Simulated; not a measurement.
A self-consistent single point of a (111) slab of PtAl2 (cut from a parent of space group no. 225; 9 atoms in the cell) with the unnamed code

Computed with PBE (plane waves, PAW; the unnamed code).

The input file:

Unnamed-code input:
```yaml
# Al2Pt
crystal:
  lattice:
    - [4.19153800, 0.00000000, 0.00000000]
    - [2.09576900, 3.62997800, 0.00000000]
    - [0.00000000, 0.00000000, 22.55598700]
  atoms:
    - { symbol: Al, position: [0.66666700, 0.66666700, 0.31033900] }
    - { symbol: Al, position: [0.33333300, 0.33333300, 0.38620300] }
    - { symbol: Al, position: [0.00000000, 0.00000000, 0.46206800] }
    - { symbol: Al, position: [0.66666700, 0.66666700, 0.53793200] }
    - { symbol: Al, position: [0.33333300, 0.33333300, 0.61379700] }
    - { symbol: Al, position: [1.00000000, 0.00000000, 0.68966100] }
    - { symbol: Pt, position: [0.00000000, 0.00000000, 0.34827100] }
    - { symbol: Pt, position: [0.33333300, 0.33333300, 0.50000000] }
    - { symbol: Pt, position: [0.66666700, 0.66666700, 0.65172900] }
basis:
  ecutwfc: 30.9 Ry
kpoints:
  mp_grid: { grid: [8, 8, 1] }
hamiltonian:
  xc: pbe
  pseudopotentials: { kind: paw }
scf:
  occupations: { method: gaussian, width: 0.0073 Ry }
output:
  forces: true
  eigenvalues: true
  stress: true
```

Output (repeated stretches shortened):

```
WARN the atoms were moved onto the symmetric positions of the space group found under crystal.symmetry.tolerance 1.0e-5 (fractional …
WARN dft: RAYON_NUM_THREADS=1 ignored (pool sized by the plan → 1); use --threads N
Pseudopotentials: kind: paw
Pseudopotential: Al, paw, valence charge 3
Pseudopotential: Pt, paw, valence charge 18
Crystal: 9 atoms, lattice volume = 343.194 Å³
Basis set: ecut = 420.4159175005146 eV, 6621 PW (Γ), exchange–correlation on 60×60×320 points (8 copies of the dense FFT grid, shifted against one another)
Bands: 45, of which v1, the nominal top of the filled ones, is band 36 counted from 1 (35 counted from 0)
Symmetry: 12 space group operations
Space group: P-3m1 (ITA 164), of the structure as read, at distance tolerance 7.0e-5 Å
k-points: 10 of 64
Initial density: superposition of atomic densities (neutral atoms: chi_scale 0, normalization atom), corrected by the library's trained network
Initial wavefunctions: pseudopotential atomic-orbital guess
Eigensolver: davidson
Functional: x = pbe(κ = 0.804, μ = 0.2195149727645171), c = pbe(β = 0.06672455060314922)
SCF iter   1: F=—  HF=-40799.639287 eV  |F-HF|=—  |Δ(HF+E_count)|=         —  Δρ=2.43e-3  dr2=3.92e-2  ethr=1.77e-3  ⟨swp⟩=10.3  Hψ=2262  notcnv=0
all-band conjugate gradients solve this SCF's bands
preconditioner: auto → LDOS
SCF iter   2: F=—  HF=-40799.641806 eV  |F-HF|=—  |Δ(HF+E_count)|=   2.52e-3  Δρ=1.45e-3  dr2=6.76e-3  ethr=5.45e-5  ⟨swp⟩=2.5  Hψ=922  notcnv=0  defer=27
SCF iter   3: F=—  HF=-40799.641046 eV  |F-HF|=—  |Δ(HF+E_count)|=   7.60e-4  Δρ=4.94e-4  dr2=1.44e-3  ethr=9.38e-6  ⟨swp⟩=2.5  Hψ=830  notcnv=0  defer=27
SCF iter   4: F=—  HF=-40799.640878 eV  |F-HF|=—  |Δ(HF+E_count)|=   1.68e-4  Δρ=1.17e-4  dr2=1.61e-4  ethr=1.99e-6  ⟨swp⟩=2.6  Hψ=675  notcnv=0  defer=27
SCF iter   5: F=—  HF=-40799.640867 eV  |F-HF|=—  |Δ(HF+E_count)|=   1.10e-5  Δρ=2.61e-5  dr2=8.57e-6  ethr=2.24e-7  ⟨swp⟩=2.5  Hψ=655  notcnv=0  defer=27
SCF iter   6: F=—  HF=-40799.640481 eV  |F-HF|=—  |Δ(HF+E_count)|=   3.86e-4  Δρ=1.06e-5  dr2=1.25e-6  ethr=1.19e-8  ⟨swp⟩=2.2  Hψ=655  notcnv=0  defer=26
SCF iter   7: F=-40799.640481 eV  HF=-40799.640481 eV  |F-HF|=2.64e-8  |Δ(HF+E_count)|=   1.17e-7  Δρ=3.95e-6  dr2=8.77e-8  ethr=1.39e-10  ⟨swp⟩=15.6  Hψ=2540  notcnv=0
SCF 1 converged in 7 iterations: F = -40799.640481 eV  dr2 = 8.77e-8
SCF converged after 7 iterations
Free energy (F): -40799.640481 eV
Harris-Foulkes:  -40799.640481 eV  (|F-HF|=2.64e-8)
Internal energy: -40799.607764 eV  (E = F + TS)
E sigma→0 (E₀):  -40799.624122 eV
Entropy (-TS):   -0.032717 eV (-3.635 meV/atom)
Fermi energy:    3.011217 eV
--- Per-component energies (eV) ---
  E_band       = -1528.571045
  E_kinetic    = 2051.359917
  E_local      = -44502.661587  (includes V_loc(G=0)·N_el)
  E_nonlocal   = 654.213040
  E_hartree    = 21121.238473
  E_xc         = -1024.966144
  E_vxc        = -1083.639669  (∫ρ·V_xc dr)
  E_paw        = -31165.877263  (= ΣΔE_a)
  E_vpaw       = -890.301468  (= ΣTr[D̂ρ^β])
  E_aug_tail   = 0.000567  (compensation charges beyond the density's cutoff)
  E_ewald      = 12067.085233
  E_smearing   = -0.032717  (= −TS)
  E_closure    = 0.000000  (closes the sum)
  Σ components = -40799.640481   (vs F -40799.640481, Δ=0.00e0)
--- Forces (eV/Å), atoms counted from 1 ---
  atom   1  Al     0.00000000    -0.00000000     0.61256456
  atom   2  Al    -0.00000000    -0.00000000    -0.22610566
  atom   3  Al     0.00000000     0.00000000    -0.05132562
  atom   4  Al    -0.00000000    -0.00000000     0.05132562
  atom   5  Al     0.00000000     0.00000000     0.22610566
  atom   6  Al    -0.00000000     0.00000000    -0.61256456
  atom   7  Pt    -0.00000000    -0.00000000    -0.26837987
  atom   8  Pt     0.00000000     0.00000000     0.00000000
  atom   9  Pt     0.00000000     0.00000000     0.26837987
  max |Σ_I F_I| component: 1.67e-16 eV/Å
--- Stress (GPa, compression-positive) ---
       -0.626241      -0.000000       0.000000
        0.000000      -0.626241      -0.000000
        0.000000      -0.000000      -1.006426
  P = ⅓ Tr σ = -0.7530 GPa (-7.530 kbar)
  The stress holds the Pulay correction. Without it, at fixed plane waves, as pw.x and ABINIT print it: P = -0.7781 GPa
--- Band table (eV; the first three rows and the last of 10) ---
  k-point 0: bands = ["-95.9236", "-95.7479", "-95.7479", "-50.1666", "-50.1526", "-50.1526", "-50.0002", "-50.0002", "-50.0002", "-50.0002", "-49.9147", "-49.9146", "-6.9305", "-6.0831", "-5.1901", "-2.6818", "-2.2962", "-1.9603", "-1.9603", [...]
  k-point 1: bands = ["-95.9236", "-95.7479", "-95.7479", "-50.1665", "-50.1529", "-50.1526", "-50.0005", "-50.0005", "-50.0003", "-50.0003", "-49.9146", "-49.9146", "-6.7407", "-5.8911", "-4.9879", "-2.7005", "-2.3394", "-2.0674", "-1.8859", [...]
  k-point 2: bands = ["-95.9236", "-95.7479", "-95.7479", "-50.1665", "-50.1535", "-50.1528", "-50.0012", "-50.0012", "-50.0004", "-50.0004", "-49.9146", "-49.9145", "-6.1886", "-5.3374", "-4.4083", "-2.7621", "-2.5251", "-2.3443", "-1.8263", [...]
  k-point 9: bands = ["-95.9236", "-95.7479", "-95.7479", "-50.1663", "-50.1541", "-50.1536", "-50.0017", "-50.0017", "-50.0012", "-50.0012", "-49.9144", "-49.9144", "-4.1491", "-3.6202", "-3.3013", "-2.9820", "-2.7958", "-2.6146", "-2.0694", [...]
```

The run converged in 7 iterations.

The starting cell has typed, rounded lattice constants, without a prior relaxation at this level. The slab is cut from that crystal, and its faces are unrelaxed. Its lattice was rescaled by up to half a per cent. Spin-orbit coupling is off. Spin polarisation is off.
